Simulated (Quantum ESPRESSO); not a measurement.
**A self-consistent single point of CdSnAs2 (I-42d, 8 atoms in the cell) with Quantum ESPRESSO**

Computed with PBEsol, GBRV 1.5 ultrasoft (PBESOL) pseudopotentials (plane waves; Quantum ESPRESSO).

Input:

```fortran
&CONTROL
   calculation = 'scf',
   prefix = 'scf',
   outdir = './tmp/',
   pseudo_dir = './',
   tprnfor = .true.,
   tstress = .true.,
/
&SYSTEM
   ibrav = 0,
   nat = 8,
   ntyp = 3,
   ecutwfc = 40,
   ecutrho = 200,
   occupations = 'smearing',
   smearing = 'mp',
   degauss = 0.0073499,
/
&ELECTRONS
   conv_thr = 1.0d-10,
   mixing_beta = 0.3,
/
ATOMIC_SPECIES
Cd   112.4140  cd_pbesol_v1.uspp.F.UPF
Sn   118.7100  sn_pbesol_v1.4.uspp.F.UPF
As    74.9216  as_pbesol_v1.uspp.F.UPF
ATOMIC_POSITIONS {bohr}
Cd    0.0000000000    0.0000000000    0.0000000000
Cd    0.0000000000    5.8072134186    5.6891764006
Sn    5.8072134186    0.0000000000    5.6891764006
Sn    0.0000000000    0.0000000000   11.3783528012
As    2.9036067093    2.8497157688    8.5337646009
As    8.6569291875    2.9036067093    2.8445882003
As    2.9036067093    2.9574976499   -2.8445882003
As   -2.8497157688    2.9036067093   14.2229410015
K_POINTS {automatic}
9 9 9  0 0 0
CELL_PARAMETERS {angstrom}
  -3.0730450000     3.0730450000     6.0211650000
   3.0730450000    -3.0730450000     6.0211650000
   3.0730450000     3.0730450000    -6.0211650000
```

The program printed (abridged):

```
     Message from routine setup:
     using ibrav=0 with symmetry is DISCOURAGED, use correct ibrav instead
     G-vector sticks info
     --------------------
     sticks:   dense  smooth     PW     G-vecs:    dense   smooth      PW
     Sum        2971    2381    697                73327    52537    8377

     bravais-lattice index     =            0
     lattice parameter (alat)  =      14.0326  a.u.
     unit-cell volume          =    1534.8819 (a.u.)^3
     number of atoms/cell      =            8
     number of atomic types    =            3
     number of electrons       =        72.00
     number of Kohn-Sham states=           43
     kinetic-energy cutoff     =      40.0000  Ry
     charge density cutoff     =     200.0000  Ry
     scf convergence threshold =      1.0E-10
     mixing beta               =       0.3000
     number of iterations used =            8  plain     mixing
     Exchange-correlation= SLA  PW   PSX  PSC
                           (   1   4  10   8   0   0   0)

     crystal axes: (cart. coord. in units of alat)
               a(1) = (  -0.413837   0.413837   0.810850 )
               a(2) = (   0.413837  -0.413837   0.810850 )
               a(3) = (   0.413837   0.413837  -0.810850 )

     reciprocal axes: (cart. coord. in units 2 pi/alat)
               b(1) = (  0.000000  1.208206  0.616637 )
               b(2) = (  1.208206  0.000000  0.616637 )
               b(3) = (  1.208206  1.208206  0.000000 )

     ./cd_pbesol_v1.uspp.F.UPF
     Pseudo is Ultrasoft + core correction, Zval = 12.0
     Using radial grid of  889 points,  6 beta functions with:
     Q(r) pseudized with  6 coefficients,  rinner =    1.000   1.000   1.000
                                                       1.000   1.000

     ./sn_pbesol_v1.4.uspp.F.UPF
     Pseudo is Ultrasoft + core correction, Zval = 14.0
     Using radial grid of  891 points,  6 beta functions with:
     Q(r) pseudized with  8 coefficients,  rinner =    1.350   1.350   1.350
                                                       1.350   1.350

     ./as_pbesol_v1.uspp.F.UPF
     Pseudo is Ultrasoft + core correction, Zval =  5.0
     Using radial grid of  875 points,  6 beta functions with:
     Q(r) pseudized with  8 coefficients,  rinner =    1.300   1.300   1.300
                                                       1.300   1.300

     atomic species   valence    mass     pseudopotential
     Cd               12.00   112.41400     Cd( 1.00)
     Sn               14.00   118.71000     Sn( 1.00)
     As                5.00    74.92160     As( 1.00)

      8 Sym. Ops. (no inversion) found ( 4 have fractional translation)

   Cartesian axes

     site n.     atom                  positions (alat units)
         1        Cd     tau(   1) = (   0.0000000   0.0000000   0.0000000  )
         2        Cd     tau(   2) = (   0.0000000   0.4138368   0.4054252  )
         3        Sn     tau(   3) = (   0.4138368   0.0000000   0.4054252  )
         4        Sn     tau(   4) = (   0.0000000   0.0000000   0.8108503  )
         5        As     tau(   5) = (   0.2069184   0.2030780   0.6081377  )
         6        As     tau(   6) = (   0.6169148   0.2069184   0.2027126  )
         7        As     tau(   7) = (   0.2069184   0.2107588  -0.2027126  )
         8        As     tau(   8) = (  -0.2030780   0.2069184   1.0135629  )

     number of k points=    75  Methfessel-Paxton smearing, width (Ry)=  0.0073
                       cart. coord. in units 2pi/alat
        k(    1) = (   0.0000000   0.0000000   0.0000000), wk =   0.0027435
        k(    2) = (   0.1342451   0.1342451   0.0000000), wk =   0.0109739
        k(    3) = (   0.2684902   0.2684902   0.0000000), wk =   0.0109739
   [... 72 lines left out ...]

     Dense  grid:    73327 G-vectors     FFT dimensions: (  64,  64,  64)

     Smooth grid:    52537 G-vectors     FFT dimensions: (  60,  60,  60)

     Initial potential from superposition of free atoms

     starting charge      68.9989, renormalised to      72.0000

     negative rho (up, down):  4.810E-02 0.000E+00

     Self-consistent Calculation

     iteration #  1     ecut=    40.00 Ry     beta= 0.30
     Davidson diagonalization with overlap
     ethr =  1.00E-02,  avg # of iterations =  2.9

     negative rho (up, down):  4.645E-02 0.000E+00

     total energy              =    -706.62484422 Ry
     estimated scf accuracy    <       1.63110696 Ry

     iteration #  2     ecut=    40.00 Ry     beta= 0.30
     Davidson diagonalization with overlap
     ethr =  2.27E-03,  avg # of iterations =  2.0

     negative rho (up, down):  4.629E-02 0.000E+00

     total energy              =    -706.69690528 Ry
     estimated scf accuracy    <       0.23992056 Ry

     iteration #  3     ecut=    40.00 Ry     beta= 0.30
     Davidson diagonalization with overlap
     ethr =  3.33E-04,  avg # of iterations =  2.0

     negative rho (up, down):  4.697E-02 0.000E+00

     total energy              =    -706.76342725 Ry
     estimated scf accuracy    <       0.02240856 Ry

   [... 9 blocks of this kind left out ...]

     iteration # 13     ecut=    40.00 Ry     beta= 0.30
     Davidson diagonalization with overlap
     ethr =  2.25E-11,  avg # of iterations =  2.0

     negative rho (up, down):  4.755E-02 0.000E+00

     total energy              =    -706.76610680 Ry
     estimated scf accuracy    <          4.7E-10 Ry

     iteration # 14     ecut=    40.00 Ry     beta= 0.30
     Davidson diagonalization with overlap
     ethr =  6.50E-13,  avg # of iterations =  7.4

     negative rho (up, down):  4.755E-02 0.000E+00

     End of self-consistent calculation

          k = 0.0000 0.0000 0.0000 (  6539 PWs)   bands (ev):

   -15.3241 -15.3222 -15.3222 -15.3112 -15.3023 -15.3023 -15.2747 -15.2700
   -15.2672 -15.2626  -5.8642  -4.3185  -4.3185  -4.3036  -2.0754  -2.0531
    -2.0361  -2.0361  -1.9140  -1.8725  -1.8614  -1.6070  -1.6022  -1.6022
    -1.4004   0.1218   2.0189   2.8023   2.8023   3.0761   3.2743   4.1227
     4.1227   5.7095   6.1578   6.1578   6.2745   7.5392   7.9953   9.2469
     9.2469   9.5882  10.1676

          k = 0.1342 0.1342 0.0000 (  6567 PWs)   bands (ev):

   -15.3242 -15.3222 -15.3214 -15.3112 -15.3029 -15.3028 -15.2745 -15.2700
   -15.2671 -15.2628  -5.8083  -4.3815  -4.3477  -4.3064  -2.0655  -2.0533
    -2.0412  -2.0322  -1.9105  -1.8735  -1.8617  -1.6975  -1.6474  -1.5965
    -1.2803   0.1775   2.0058   2.7610   2.7729   3.3021   3.3036   4.0985
     4.2507   4.8100   6.0131   6.1169   6.8843   7.7439   8.4021   9.1453
     9.1607   9.8372   9.9454

   [... 73 blocks of this kind left out ...]

     the Fermi energy is     6.2333 ev

!    total energy              =    -706.76610680 Ry
     estimated scf accuracy    <          1.2E-11 Ry
     smearing contrib. (-TS)   =       0.00002462 Ry
     internal energy E=F+TS    =    -706.76613142 Ry

     The total energy is F=E-TS. E is the sum of the following terms:
     one-electron contribution =    -239.26515126 Ry
     hartree contribution      =     165.95409684 Ry
     xc contribution           =    -288.20699131 Ry
     ewald contribution        =    -345.24808569 Ry

     convergence has been achieved in  14 iterations

     negative rho (up, down):  4.755E-02 0.000E+00

     Forces acting on atoms (cartesian axes, Ry/au):

     atom    1 type  1   force =    -0.00000000   -0.00000000    0.00000000
     atom    2 type  1   force =     0.00000000   -0.00000000   -0.00000000
     atom    3 type  2   force =     0.00000000    0.00000000    0.00000000
     atom    4 type  2   force =    -0.00000000    0.00000000   -0.00000000
     atom    5 type  3   force =     0.00000000    0.00551122    0.00000000
     atom    6 type  3   force =     0.00551122    0.00000000    0.00000000
     atom    7 type  3   force =     0.00000000   -0.00551122   -0.00000000
     atom    8 type  3   force =    -0.00551122   -0.00000000    0.00000000

     Total force =     0.011022     Total SCF correction =     0.000003

     negative rho (up, down):  4.755E-02 0.000E+00
          total   stress  (Ry/bohr**3)                   (kbar)     P=       -7.47
  -0.00005137   0.00000000  -0.00000000           -7.56        0.00       -0.00
  -0.00000000  -0.00005137  -0.00000000           -0.00       -7.56       -0.00
  -0.00000000   0.00000000  -0.00004951           -0.00        0.00       -7.28

   JOB DONE.
```

The run converged in 14 iterations.

The starting cell comes from a database of computed structures (which also holds hypothetical and non-ambient phases and stackings), without a prior relaxation at this level. The run gives no clean gap (levels at the Fermi energy touch, overlap or are partly filled at this smearing), which alone does not show that the compound is a metal.

Cost on one core of a shared machine: roughly 10 min.
